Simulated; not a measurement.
For B2O3 (model structure, started from the beta Ga2O3 type, C2/m, No. 12, 10 atoms in the cell), PBEsol (plane waves, PAW) gives:

| Item | Value |
|---|---|
| cohesive energy | 6.75 eV/atom |
| band gap | 6.01 eV |

Problem. What does r²SCAN+rVV10 (PAW) give for the same quantities?

Solution. 
- cohesive energy: 6.35 eV/atom (drops by 0.40 eV/atom)
- band gap: 6.80 eV (goes up by 0.79 eV)

Changes are worked out from the printed values.

Unless a cell is named, each level is at its own relaxed cell (PBEsol 7.29, r²SCAN+rVV10 6.74 Å³/atom).

Density-functional gaps are differences of (generalised) Kohn–Sham levels.

The program's density-functional and Hartree–Fock values are scalar-relativistic unless marked +SOC, with PAW data made under PBE.

A model structure was made by putting elements into a prototype or built by hand; it is no filed structure, need not be a known phase, and can be a saddle point held by its symmetry.
